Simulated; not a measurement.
Base system: YN in the rock salt structure (space group Fm-3m, No. 225; a = 4.896 Å). Axes: x, y, z lie along the cube axes.

Level of theory: r2SCAN (PAW; 500 eV plane waves; no spin-orbit coupling).

Strains are applied to the cell and any free atomic positions relax.

One change was made to it. Results:

```tsv
quantity	base	after
energy relative to the base (free energy F)	0 meV/atom	+3.5 meV/atom
shortest interatomic distance	2.448 Å	2.448 Å
```

**Question.** Which of these changes matches the shifts?
A. isotropic strain −0.54 %
B. uniaxial strain ε_xx = +1.57 %
C. isotropic strain +2.04 %

**Answer.** B, uniaxial strain ε_xx = +1.57 %. For comparison, the energy relative to the base in the other runs: isotropic strain −0.54 % gives +2.1 meV/atom; isotropic strain +2.04 % gives +27 meV/atom.

Stability against distortions was not tested.
